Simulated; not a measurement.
The (11-22) surface of WC-type MoN in its 1x1 cell (cut with top plane Mo + N, bottom plane Mo + N), outermost plane spacing 1.01 Å in the ideal cut

These are PBE (plane waves to 420 eV, PAW) values and carry that method's errors.

Set-up: 22 atoms, Mo11N11, 10.1 Å thick at the start (thin: gaps and levels are the slab's own); mesh 9x8x1; 0.1 eV smearing; dipole correction on; all atoms relaxed; start symmetry kept, larger cells not searched; no spin, no spin-orbit, no U.

```json
{
  "work_function_of_the_top_face": "3.72 eV",
  "energy_released_by_relaxation": "0.82 eV",
  "cost": "around 13 core-minutes (rough)"
}
```
